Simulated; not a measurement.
Zinc blende HgSe held on (001) zinc blende CdSe takes an in-plane strain of -1.02 % and relaxes by +1.44 % along the normal; a/√2 of the free crystal is 4.428 Å.

Level of theory: PBE (plane waves to 420 eV, PAW). Spin–orbit coupling is left out. Its k-point mesh 7×7×5, Fermi–Dirac width 0.01 eV.

Problem. Find the Poisson ratio that this response implies and the critical thickness by Matthews and Blakeslee for 60° dislocations in a single layer, h = b (1 − ν/4) [ln(h/b) + 1] / [4π f (1 + ν)].

Solution. ε⊥/ε∥ = −2ν/(1 − ν) gives ν = 0.41 (an average over this finite strain, with about 0.1 % of mesh error in the strains). With b = a/√2 = 4.43 Å and f = 0.0102, iteration ends at h ≈ 87 Å. The formula is an equilibrium bound; grown layers often stay strained beyond it.
